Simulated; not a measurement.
Structure of liquid or glassy (it is in mid-quench) Si$_{36}$N$_{48}$ (periodic cell): The frame is taken from the quench, at a set temperature of 1485 K (mean kinetic temperature of the ramp that ends there 1570 K), run with the CHGNet potential and a short-range wall. N atoms were pushed apart under 1.9 Å during the dynamics, to hinder bonds among them. The volume is set by the preparation, not predicted. It is a model cell: composition and starting density were chosen by hand, and all elements were melted together. The stretch lasted under a few ps.

```
CELL_PARAMETERS angstrom
      9.79232     0.00000     0.00000
      0.00000     9.79232     0.00000
      0.00000     0.00000     9.79232
ATOMIC_POSITIONS crystal
  Si 0.90621 0.10233 0.58173
  Si 0.44808 0.60967 0.53932
  Si 0.04226 0.20809 0.02516
  Si 0.35636 0.88487 0.17336
  Si 0.81221 0.72054 0.98334
  Si 0.10771 0.24505 0.27071
  Si 0.85275 0.43494 0.93523
  Si 0.12549 0.43257 0.81666
  Si 0.40372 0.34440 0.67915
  Si 0.47858 0.13487 0.88790
  Si 0.69136 0.04400 0.45428
  Si 0.11897 0.95984 0.32493
  Si 0.03968 0.93623 0.08783
  Si 0.69631 0.31083 0.77782
  Si 0.32103 0.09785 0.06612
  Si 0.80802 0.24155 0.25517
  Si 0.72619 0.63108 0.47923
  Si 0.40450 0.62365 0.16266
  Si 0.24842 0.85309 0.61456
  Si 0.88600 0.39243 0.62606
  Si 0.17100 0.41816 0.52727
  Si 0.62477 0.60345 0.75257
  Si 0.29557 0.37543 0.00815
  Si 0.75309 0.84984 0.72940
  Si 0.68317 0.55451 0.24496
  Si 0.08948 0.61335 0.07776
  Si 0.95812 0.49554 0.34522
  Si 0.48461 0.93764 0.65276
  Si 0.21091 0.13517 0.54970
  Si 0.79336 0.84674 0.22038
  Si 0.04531 0.75776 0.85118
  Si 0.58175 0.85700 0.96228
  Si 0.17192 0.02711 0.82227
  Si 0.22549 0.66643 0.37735
  Si 0.58909 0.34521 0.08332
  Si 0.58129 0.07076 0.17398
  N  0.76883 0.47505 0.77255
  N  0.29162 0.38988 0.82346
  N  0.46233 0.80154 0.07334
  N  0.19912 0.23131 0.08912
  N  0.56338 0.05734 0.55959
  N  0.95481 0.19519 0.18899
  N  0.14896 0.11584 0.37816
  N  0.60160 0.90795 0.78830
  N  0.79652 0.96735 0.59903
  N  0.85903 0.52259 0.50313
  N  0.09075 0.77936 0.02110
  N  0.82782 0.18173 0.43110
  N  0.20509 0.98437 0.15188
  N  0.89568 0.57979 0.04169
  N  0.63726 0.67681 0.91797
  N  0.54966 0.50538 0.15147
  N  0.08836 0.36109 0.38440
  N  0.51765 0.48609 0.65063
  N  0.07937 0.12495 0.66305
  N  0.43385 0.27314 0.02639
  N  0.15521 0.85792 0.75749
  N  0.26792 0.54035 0.07606
  N  0.28140 0.54865 0.48648
  N  0.77364 0.87652 0.05318
  N  0.87960 0.77561 0.81730
  N  0.82869 0.23599 0.67815
  N  0.17559 0.82466 0.45656
  N  0.58046 0.03195 0.99205
  N  0.02023 0.35057 0.92390
  N  0.54401 0.23368 0.76765
  N  0.67583 0.98064 0.30891
  N  0.40987 0.76986 0.61668
  N  0.68706 0.70574 0.62555
  N  0.03369 0.04779 0.92824
  N  0.76729 0.69322 0.29755
  N  0.28665 0.28088 0.56312
  N  0.55697 0.59665 0.40825
  N  0.72047 0.30335 0.96090
  N  0.41807 0.03560 0.20005
  N  0.05803 0.42254 0.65478
  N  0.63247 0.22914 0.20845
  N  0.31444 0.07062 0.89664
  N  0.10007 0.60526 0.28602
  N  0.06617 0.58955 0.87559
  N  0.32366 0.75063 0.26660
  N  0.31854 0.01849 0.64786
  N  0.80941 0.41861 0.26024
  N  0.95933 0.91745 0.24447
```

Calculation: PBE, scalar-relativistic without spin-orbit coupling (plane waves to 420 eV, PAW). Sampling: the zone centre alone; Fermi-Dirac width 0.1 eV; no spin polarisation.

Problem. What static pressure (without the ions' kinetic part) does the frame have on this sampling and cutoff?

Solution. 5.11 GPa

Problem. Give the forces on the atoms.

Solution. 
```tsv
atom	Fx	Fy	Fz
Si1	0.07	1.02	1.64
Si2	-0.59	0.33	0.31
Si3	-3.99	-1.44	-2.70
Si4	-0.68	-1.29	0.52
Si5	-1.61	-0.69	-3.64
Si6	-0.31	-2.64	-0.82
Si7	1.12	0.61	0.93
Si8	-1.94	3.58	-1.67
Si9	1.90	-0.67	2.81
Si10	2.26	-0.13	0.97
Si11	1.53	1.98	6.49
Si12	-0.70	-3.79	1.13
Si13	0.97	-1.42	-2.61
Si14	1.08	-2.97	0.59
Si15	-1.45	2.20	4.23
Si16	-2.87	0.62	4.49
Si17	-1.78	0.97	-1.55
Si18	0.99	1.66	-3.01
Si19	0.51	0.01	-0.65
Si20	-0.10	2.44	0.49
Si21	2.02	-1.47	-0.72
Si22	1.65	-1.36	1.02
Si23	0.25	1.13	-1.07
Si24	0.49	0.67	-4.58
Si25	-0.21	-1.85	2.04
Si26	-0.05	-0.01	-0.79
Si27	0.08	0.32	0.16
Si28	1.76	1.06	-2.18
Si29	-0.09	-3.23	1.22
Si30	-0.44	3.58	3.67
Si31	2.21	-0.38	-1.35
Si32	1.46	-0.83	-1.29
Si33	-3.06	-1.52	-6.34
Si34	-2.12	3.66	0.85
Si35	0.18	-1.43	-0.75
Si36	2.08	-1.92	0.64
N37	0.85	-0.24	-0.73
N38	0.24	-0.64	0.90
N39	-0.34	-3.27	-0.57
N40	0.87	2.84	2.40
N41	-1.79	-0.43	-1.25
N42	4.01	0.53	-4.10
N43	1.53	0.00	2.14
N44	-2.19	-0.08	0.34
N45	2.57	-0.67	-0.92
N46	1.67	-1.29	-0.99
N47	-1.35	2.20	1.20
N48	-0.61	-1.48	-0.92
N49	-3.42	-2.61	0.29
N50	-1.65	-1.11	1.32
N51	1.02	0.06	-0.70
N52	-1.21	0.22	-1.23
N53	-2.33	3.63	0.71
N54	-1.40	0.33	1.62
N55	-1.22	-1.39	-0.94
N56	2.02	-0.72	0.02
N57	-1.15	-0.55	1.68
N58	0.74	-1.40	0.59
N59	1.05	0.36	1.02
N60	-0.61	-2.07	-0.11
N61	-0.65	0.41	1.64
N62	-1.24	2.40	1.60
N63	-1.44	1.68	-1.10
N64	-0.70	2.74	2.09
N65	-2.65	-1.97	2.21
N66	-3.31	2.01	-2.39
N67	0.37	-4.00	-8.41
N68	-0.64	-0.05	-0.29
N69	0.23	1.35	1.68
N70	-0.71	1.00	4.59
N71	1.30	0.58	1.34
N72	2.71	4.81	0.18
N73	3.11	-0.37	-1.48
N74	0.93	2.62	0.60
N75	0.91	3.36	1.37
N76	-0.28	0.18	-0.32
N77	1.80	1.00	0.53
N78	2.43	0.60	1.06
N79	-5.72	-1.71	-3.51
N80	3.03	-2.54	-0.95
N81	1.51	-4.19	0.60
N82	-1.15	-0.88	-1.11
N83	0.55	2.06	-0.24
N84	1.69	-0.13	0.06
```
(forces in eV/Å)
